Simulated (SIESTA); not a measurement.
SIESTA run on PbI2 (P3m1, 21 atoms in the cell): self-consistent single point.

Method: VDW BH, numerical atomic orbitals DZP, PseudoDojo PBE standard norm-conserving potentials (rewritten from UPF to PSML) run with SIESTA.

```yaml
crystal:
  lattice:
    - [4.60781, 0.00000, 0.00000]
    - [-2.30390, 3.99048, 0.00000]
    - [0.00000, 0.00000, 50.70740]
  atoms:
    - { symbol: Pb, position: [0.33333, 0.66667, 0.18075] }
    - { symbol: Pb, position: [0.33333, 0.66667, 0.46673] }
    - { symbol: Pb, position: [0.00000, 0.00000, 0.89470] }
    - { symbol: Pb, position: [0.33333, 0.66667, 0.75153] }
    - { symbol: Pb, position: [0.33333, 0.66667, 0.60890] }
    - { symbol: Pb, position: [0.33333, 0.66667, 0.32403] }
    - { symbol: Pb, position: [0.33333, 0.66667, 0.03829] }
    - { symbol: I, position: [0.66667, 0.33333, 0.93146] }
    - { symbol: I, position: [0.00000, 0.00000, 0.43024] }
    - { symbol: I, position: [0.66667, 0.33333, 0.07493] }
    - { symbol: I, position: [0.66667, 0.33333, 0.78807] }
    - { symbol: I, position: [0.00000, 0.00000, 0.14418] }
    - { symbol: I, position: [0.66667, 0.33333, 0.36058] }
    - { symbol: I, position: [0.33333, 0.66667, 0.85794] }
    - { symbol: I, position: [0.00000, 0.00000, 0.00166] }
    - { symbol: I, position: [0.66667, 0.33333, 0.64552] }
    - { symbol: I, position: [0.00000, 0.00000, 0.57236] }
    - { symbol: I, position: [0.00000, 0.00000, 0.28747] }
    - { symbol: I, position: [0.66667, 0.33333, 0.21729] }
    - { symbol: I, position: [0.66667, 0.33333, 0.50329] }
    - { symbol: I, position: [0.00000, 0.00000, 0.71507] }
```

Reference input (self-consistent single point, DFT, LDA PW92, numerical atomic orbitals DZP, PseudoDojo LDA standard norm-conserving potentials (rewritten from UPF to PSML)): XC.functional = LDA; XC.authors = PW92; potentials = PseudoDojo LDA standard; PAO.BasisSize = DZP; PAO.EnergyShift = 0.005 Ry; MeshCutoff = 400 Ry; kgrid.MonkhorstPack = 3 3 1; OccupationFunction = FD; ElectronicTemperature = 10 K; MaxSCFIterations = 150; SCF.Mixer.Method = Pulay; SCF.Mixer.Weight = 0.1. This run's input differs from it in these lines:

```diff
@@ -1,2 +1,2 @@
-# files in the folder: Pb.psml I.psml (PseudoDojo LDA standard)
+# files in the folder: Pb.psml I.psml (PseudoDojo PBE standard)
 SystemName  PbI2
@@ -41,4 +41,4 @@
 
-XC.functional                LDA
-XC.authors                   PW92
+XC.functional                VDW
+XC.authors                   BH
 PAO.BasisSize                DZP
```

Output (repeated stretches shortened):

```
        iscf     Eharris(eV)        E_KS(eV)     FreeEng(eV)     dDmax    Ef(eV) dHmax(eV)
   scf:    1   -18241.255965   -18229.731888   -18229.731888  0.499678 -4.960890  4.426722
   scf:    2   -18233.291248   -18231.630740   -18231.630740  0.023244 -5.347283  3.363205
   scf:    3   -18233.713900   -18233.417750   -18233.417750  0.063641 -4.542026  0.667840
   scf:    4   -18233.575983   -18233.541657   -18233.541657  0.011696 -4.763142  0.582741
   scf:    5   -18233.255811   -18233.464388   -18233.464388  0.028822 -3.351082  0.582304
   scf:    6   -18233.566896   -18233.519447   -18233.519447  0.003304 -3.307450  0.407741
   scf:    7   -18233.590088   -18233.567648   -18233.567648  0.005523 -3.216985  0.049441
   scf:    8   -18233.567856   -18233.568186   -18233.568186  0.001131 -3.198622  0.022738
   scf:    9   -18233.568339   -18233.568300   -18233.568300  0.000296 -3.203972  0.001947
   scf:   10   -18233.568303   -18233.568301   -18233.568301  0.000080 -3.203877  0.001851
   scf:   11   -18233.568308   -18233.568305   -18233.568305  0.000324 -3.203639  0.000898
   scf:   12   -18233.568306   -18233.568306   -18233.568306  0.000201 -3.203513  0.000282
   scf:   13   -18233.568306   -18233.568306   -18233.568306  0.000008 -3.203540  0.000190
SCF Convergence by DM+H criterion
max |DM_out - DM_in|         :     0.0000076805
max |H_out - H_in|      (eV) :     0.0001898545
SCF cycle converged after 13 iterations

Using DM_out to compute the final energy and forces

siesta: E_KS(eV) =           -18233.5683

siesta: E_KS - E_eggbox =    -18233.5683

siesta: Atomic forces (eV/Ang):
     1    0.000007   -0.000004   -0.001934
     2    0.000007   -0.000004    0.011773
     3   -0.000000    0.000000   -0.004937
   [... 18 lines left out ...]
   Tot    0.000004   -0.000002    0.001591
   Max    0.194959
   Res    0.080439    sqrt( Sum f_i^2 / 3N )
   Max    0.194959    constrained

Stress tensor Voigt[x,y,z,yz,xz,xy] (kbar):        3.09        3.09        2.54       -0.00        0.00        0.01
(Free)E + p*V (eV/cell)   -18235.2599
Target enthalpy (eV/cell)   -18233.5683

   [... lines left out ...]
siesta: FreeEng =    -18233.568306
   [... lines left out ...]
siesta:     0.001928    0.000003    0.000000
siesta:     0.000003    0.001931   -0.000000
siesta:     0.000000   -0.000000    0.001584

siesta: Cell volume =        932.374363 Ang**3

siesta: Pressure (static):
siesta:                Solid            Molecule  Units
siesta:          -0.00001976         -0.00003814  Ry/Bohr**3
siesta:          -0.00181426         -0.00350206  eV/Ang**3
siesta:          -2.90676764         -5.61091778  kBar
```

The run converged in 13 iterations. Against the reference run the pressure goes from -1.76 to -0.29 GPa, the largest force goes from 0.075 to 0.195 eV/Å and the gap on the mesh goes from 2.285 to 2.417 eV. The full log also holds: “xc_check: WARNING: Pseudopotential generated with GGA PBE functional”.

The starting cell comes from a database of computed structures (which also holds hypothetical and non-ambient phases and stackings), without a prior relaxation at this level. Its lattice was rescaled by a random factor within 2.5 % of one. Spin-orbit coupling is off. Values carry the incompleteness of an atom-centred basis.

Cost on one core of a shared machine: roughly 10 min.
